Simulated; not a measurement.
Given:

End structure of the (111)A surface of zinc-blende InAs, In-terminated, Br on every top atom (bottom of the slab: 3 H on 4 bottom sites):

```
CELL_PARAMETERS angstrom
      8.74788     0.00000     0.00000
     -4.37394     7.57589     0.00000
      0.00000     0.00000    32.00000
ATOMIC_POSITIONS crystal
  As 0.00291 0.99709 0.30874
  As 0.49418 0.99709 0.30874
  As 0.00291 0.50582 0.30874
  As 0.50000 0.50000 0.28931
  In 0.34776 0.19553 0.33010
  In 0.83333 0.16667 0.33038
  In 0.34776 0.65224 0.33010
  In 0.80447 0.65224 0.33010
  As 0.33333 0.16667 0.41369
  As 0.83333 0.16667 0.41369
  As 0.33333 0.66667 0.41369
  As 0.83333 0.66667 0.41369
  In 0.16667 0.33333 0.44159
  In 0.66667 0.33333 0.44159
  In 0.16667 0.83333 0.44159
  In 0.66667 0.83333 0.44159
  As 0.16650 0.33325 0.52501
  As 0.66675 0.33325 0.52501
  As 0.16667 0.83333 0.52500
  As 0.66675 0.83350 0.52501
  In 0.99984 0.00016 0.55401
  In 0.50032 0.00016 0.55401
  In 0.99984 0.49968 0.55401
  In 0.50000 0.50000 0.55388
  As 0.00005 0.99995 0.63685
  As 0.49990 0.99995 0.63685
  As 0.00005 0.50010 0.63685
  As 0.50000 0.50000 0.63674
  In 0.33340 0.16679 0.66660
  In 0.83333 0.16667 0.66662
  In 0.33340 0.66660 0.66660
  In 0.83321 0.66660 0.66660
  H  0.99801 0.00199 0.26108
  H  0.50397 0.00199 0.26108
  H  0.99801 0.49603 0.26108
  Br 0.33354 0.16708 0.74447
  Br 0.83333 0.16667 0.74448
  Br 0.33354 0.66646 0.74447
  Br 0.83292 0.66646 0.74447
```

Model: 39-atom slab, 15.8 Å thick at the start with caps and adatoms, 3x3x1 mesh, Fermi-Dirac 0.025 eV, dipole correction, 8 atoms held, the rest relaxed; start symmetry kept, larger cells not searched; spin-polarised, no spin-orbit, no U. The slab shows no gap over 0.04 eV on its mesh. The starting moment vanished. It is one candidate, not shown to be the stable structure of the face.

Predict the work function of the top face from the program with PBE.

6.95 eV
